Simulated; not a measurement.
# A computed series for RbBr: response to strain

Start from RbBr in the rock salt structure (space group Fm-3m, No. 225).

```
RbBr
1.0
    0.00000     3.50886     3.50886
    3.50886     0.00000     3.50886
    3.50886     3.50886     0.00000
Rb Br
1 1
Cartesian
  0.00000   0.00000   0.00000
  3.50886   3.50886   3.50886
```

Strains are applied to the cell and any free atomic positions relax.

Computed with plane-wave PAW DFT at the PBE level (unnamed code 420 eV), no SOC.

```tsv
isotropic strain (%)	band gap (eV)
-2	4.34
-1	?
-0.5	4.23
0	4.19
0.5	4.16
1	4.12
1.5	4.09
2	4.05
3	3.99
```

Problem. Fit E_g = E₀ + Dε (ε in %) to the rows shown and predict the withheld row.

Solution. Least squares on the printed values gives E₀ = 4.19 eV, D = -70.4 meV per % of strain (largest residual 0.01 eV); this predicts 4.27 eV, and the run gives 4.26 eV, in agreement.

Stability against distortions was not tested.
